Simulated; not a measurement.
Start from AlN in the wurtzite structure (space group P6_3mc, No. 186; a = 3.107 Å, c = 4.978 Å). Axes: x lies along a and z along c of the hexagonal cell.

Level of theory: r2SCAN, no spin-orbit coupling.

For the base:

```
Quantity    Value
--------  -------
Band gap  4.88 eV
```

Perturbation: a free-standing slab of 3 layers (12 atoms, 4 a layer) is cut normal to the y axis, with 15 Å of vacuum and the in-plane cell held at bulk. Each layer consists of two atomic planes (one Al and one N in each); d23 is the spacing between the second and third atomic planes from the surface, not between whole layers.

Task: What happens to the gap character, change of the spacing d23 from its bulk value of 1.794 Å and band gap?

Result: The gap character is indirect, Γ–X (33 % along) → Γ; the change of the spacing d23 from its bulk value of 1.794 Å comes out as +4.4 %; the band gap falls by 1.81 eV (4.88 eV → 3.07 eV).

Whether these cells are dynamically stable was not tested. k-point labels follow each cell's own Brillouin zone.
